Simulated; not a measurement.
Total g(r) from a molecular-dynamics run [in the run: Γ point only, which a denser mesh shifts by 0.3 GPa in pressure and 0.03 eV/Å in forces]. Computed with PBE (plane waves, PAW).

(r (Å), g(r)): (1.02, 0.00); (1.14, 0.00); (1.26, 0.00); (1.38, 0.00); (1.50, 0.00); (1.62, 0.00); (1.74, 0.13); (1.86, 1.95); (1.98, 3.77); (2.10, 1.74); (2.22, 0.38); (2.34, 0.05); (2.46, 0.01); (2.58, 0.00); (2.70, 0.00); (2.82, 0.03); (2.94, 0.33); (3.06, 1.42); (3.18, 2.81); (3.30, 2.83); (3.42, 1.52); (3.54, 0.90); (3.66, 1.42); (3.78, 1.95); (3.90, 1.62); (4.02, 0.78); (4.14, 0.21); (4.26, 0.14); (4.38, 0.32); (4.50, 0.58)

### Question
Which system gave this curve?
(A) GaN (zinc blende; a metastable form), crystal, 1242 K (so hot that an open crystal may lose its volatile element)
(B) MoSi2 (C11b type), crystal, 290 K, 9.9 GPa
(C) SiO2 (α-quartz start), crystal, 723 K
(D) MgO (rock salt), crystal, 299 K

### Answer
A, GaN (zinc blende; a metastable form), crystal, 1242 K (so hot that an open crystal may lose its volatile element)
